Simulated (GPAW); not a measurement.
Short convergence ladders for a (001) slab of Ag (cut from a parent of space group no. 225; 4 atoms in the cell)

```yaml
crystal:
  lattice:
    - [2.90653, 0.00000, 0.00000]
    - [-2.90653, 2.90653, 0.00000]
    - [0.00000, 0.00000, 20.16570]
  atoms:
    - { symbol: Ag, position: [0.00000, 0.00000, 0.44904] }
    - { symbol: Ag, position: [0.00000, 0.50000, 0.34712] }
    - { symbol: Ag, position: [0.00000, 0.00000, 0.65288] }
    - { symbol: Ag, position: [0.00000, 0.50000, 0.55096] }
```

Base method: PBE, GPAW PAW datasets PBE (gpaw-data 1.0.1) (plane waves; GPAW).

Base settings: mode = pw; ecut = 600 eV; xc = PBE; kpts = 7 7 1; mesh shift (steps) = 0 0 0; occupations.name = fermi-dirac; occupations.width = 0.1 eV; nbands = -12; convergence.forces = 0.001 eV/Å; symmetry.symmorphic = false.

The count of work is k-points × plane waves × bands × iterations; it is no time. Core times come from one kind of shared machine, to one figure; runs under 30 s give none.

**The vacuum**

The mesh stays at the base's, so the ladder's end is converged at best in this setting alone.

Only quantities that move along the ladder and can be compared are tabulated.

| vacuum between outermost atoms (Å) | free energy less the last step's (meV/atom) | largest difference of a force vector from the last step's (eV/Å) | count of work / last | core time / last (rough) |
|---|---|---|---|---|
| 3.0 | -148.26 | 0.551 | 0.19 | 0.3 |
| 5.0 | -21.38 | 0.099 | 0.23 | 0.3 |
| 14.0 | 0.00 | 0.001 | 0.48 | 0.6 |
| 30.0 | 0.00 | 0.000 | 1.0 | 1 |

Smallest vacuum between outermost atoms (Å) that holds the forces within 0.02 eV/Å of the last step, with all finer ones: 14.0; the step before is off by 0.099 eV/Å.

Smallest vacuum between outermost atoms (Å) that holds the free energy within 5 meV/atom of the last step, with all finer ones: 14.0; the step before is off by 21 meV/atom.

**The k-point mesh**

Only quantities that move along the ladder and can be compared are tabulated.

| kpts | free energy less the last step's (meV/atom) | largest difference of a force vector from the last step's (eV/Å) | count of work / last | core time / last (rough) |
|---|---|---|---|---|
| 3 3 1 | -64.95 | 0.224 | 0.13 | 0.2 |
| 5 5 1 | -21.13 | 0.106 | 0.25 | 0.3 |
| 7 7 1 | -8.01 | 0.041 | 0.44 | 0.5 |
| 11 11 1 | 0.00 | 0.000 | 1.0 | 1 |

Coarsest kpts that holds the free energy within 5 meV/atom: not settled: the last two steps still differ by 8.0 meV/atom, over half the tolerance, so the ladder does not show it.

Coarsest kpts that holds the forces within 0.02 eV/Å: not settled: the last two steps still differ by 0.041 eV/Å, over half the tolerance, so the ladder does not show it.

**The plane-wave cutoff**

The mesh stays at the base's, so the ladder's end is converged at best in this setting alone.

Only quantities that move along the ladder and can be compared are tabulated.

```csv
ecut,free energy less the last step's (meV/atom),largest difference of a force vector from the last step's (eV/Å),count of work / last,core time / last (rough)
300 eV,254.87,0.025,0.19,0.3
420 eV,22.68,0.001,0.35,0.3
600 eV,0.11,0.001,0.60,0.7
900 eV,0.00,0.000,1.0,1
```

Coarsest ecut that holds the free energy within 1 meV/atom of the last step, with all finer ones: 600 eV; the step before is off by 23 meV/atom.

Coarsest ecut that holds the forces within 0.005 eV/Å of the last step, with all finer ones: 420 eV, at 0.35 of the last step's count of work and about 0.3 of the last step's time; the step before is off by 0.025 eV/Å.

On the base run: the starting cell has typed, rounded lattice constants, without a prior relaxation at this level. The slab is cut from that crystal, and its faces are unrelaxed. Its lattice was rescaled by up to half a per cent.
